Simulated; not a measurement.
Starting structure for N2 on the (111) surface of silicon (2x2 Si adatom at T4; a constructed slab, bottom: 4 H on 4 bottom sites), one in a cell of 52 Å², started at the site 'top Si'.

```
CELL_PARAMETERS angstrom
      7.73575     0.00000     0.00000
     -3.86787     6.69935     0.00000
      0.00000     0.00000    32.50000
ATOMIC_POSITIONS crystal
  Si 0.00000 0.00000 0.34132
  Si 0.50000 0.00000 0.34132
  Si 0.00000 0.50000 0.34132
  Si 0.50000 0.50000 0.34132
  Si 0.16667 0.33333 0.36561
  Si 0.66667 0.33333 0.36561
  Si 0.16667 0.83333 0.36561
  Si 0.66667 0.83333 0.36561
  Si 0.16722 0.33278 0.43868
  Si 0.66557 0.33278 0.43868
  Si 0.16722 0.83443 0.43868
  Si 0.66667 0.83333 0.43721
  Si 0.33333 0.16667 0.46410
  Si 0.83159 0.16318 0.46205
  Si 0.33682 0.66841 0.46205
  Si 0.83159 0.66841 0.46205
  Si 0.33333 0.16667 0.53763
  Si 0.82740 0.15479 0.53489
  Si 0.34521 0.67260 0.53489
  Si 0.82740 0.67260 0.53489
  Si 0.00130 0.00065 0.56303
  Si 0.49935 0.00065 0.56303
  Si 0.00000 0.50000 0.54753
  Si 0.49935 0.49870 0.56303
  Si 0.97733 0.98866 0.63734
  Si 0.51134 0.98866 0.63734
  Si 0.00000 0.50000 0.61796
  Si 0.51134 0.52267 0.63734
  Si 0.15822 0.34178 0.65269
  Si 0.68356 0.34178 0.65269
  Si 0.15822 0.81644 0.65269
  Si 0.66667 0.83333 0.67245
  H  0.00112 0.00056 0.29505
  H  0.49944 0.00056 0.29505
  H  0.00000 0.50000 0.29505
  H  0.49944 0.49888 0.29505
  Si 0.00000 0.50000 0.69280
  N  0.00000 0.50000 0.77957
  N  0.00000 0.50000 0.81372
```

These are PBE with D3(BJ) dispersion (plane waves to 420 eV, PAW) values and carry that method's errors.

Slab: 39 atoms, 12.9 Å thick at the start with caps and adatoms under the adsorbate (thin: gaps and levels are the slab's own); k 3x3x1, smearing 0.01 eV, dipole-corrected; 20 atoms held, the rest relaxed; held to the start's symmetry, so lower structures may exist; no spin, no spin-orbit, no U. Held atoms (counted from 1): 1, 2, 3, 4, 5, 6, 7, 8, 9, 10, 11, 12, 13, 14, 15, 16, 33, 34, 35, 36.

Q: Which atoms move most when this structure relaxes, how far, and what energy is gained?

A: the energy falls by 0.11 eV. At the end no host atom lies within bonding distance. In D3-corrected PBE this state lies 0.09 eV over the lowest of the starts that converged ('over Si at depth 1.3 Å'). Moves over a fifth of the largest (Å, atoms counted from 1):

| atom | Δx | Δy | Δz |
|---|---|---|---|
| N38 | 0.00 | 0.00 | 0.65 |
| N39 | 0.00 | 0.00 | 0.64 |

Path of the relaxation:

```json
[
 {"step": "1", "E − E_final (eV)": "0.106", "largest force component (eV/Å)": "1.325"},
 {"step": "2", "E − E_final (eV)": "0.029", "largest force component (eV/Å)": "0.121"},
 {"step": "3", "E − E_final (eV)": "0.009", "largest force component (eV/Å)": "0.107"},
 {"step": "4", "E − E_final (eV)": "0.005", "largest force component (eV/Å)": "0.139"},
 {"step": "5", "E − E_final (eV)": "0.000", "largest force component (eV/Å)": "0.020"},
 {"step": "6", "E − E_final (eV)": "0.000", "largest force component (eV/Å)": "0.020"},
 {"step": "7", "E − E_final (eV)": "0.000", "largest force component (eV/Å)": "0.022"}
]
```
